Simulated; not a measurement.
```xyz
12
Lattice="3.2928 0.0000 0.0000 -1.6464 2.8517 0.0000 0.0000 0.0000 16.2257" Properties=species:S:1:pos:R:3 pbc="T T T"
Ga     0.0000     1.9011     0.0814
In     0.0000     1.9011    10.9762
Ga     0.0000     1.9011     5.1900
Ga     1.6464     0.9506    13.7523
In     1.6464     0.9506     7.9700
Ga     1.6464     0.9506     2.6373
N      0.0000     1.9011    13.1481
N      0.0000     1.9011     7.1142
N      0.0000     1.9011     2.0292
N      1.6464     0.9506    15.7010
N      1.6464     0.9506    10.1070
N      1.6464     0.9506     4.5848
```

No spin polarisation.

Computed with PBEsol, PAW, 420 eV (scalar-relativistic without spin-orbit coupling). Settings: 12×12×2 k-points, 0.05 eV Fermi–Dirac smearing.

Task: Predict the band gap, gap character and valence-band top at Γ.

Result: The band gap is 0.32 eV and the gap character (in this cell's own zone, which can be folded) is direct at Γ. The valence-band top at Γ (three highest levels, from the VBM) comes out as 0.00, 0.00, -0.46 eV.

Each cell is one ordered arrangement of few atoms, which overstates ordering effects compared with a random alloy. No phonon test of stability was made. The cell was made from InN by this change: x(Ga) = 0.667, 12 atoms, P3m1.
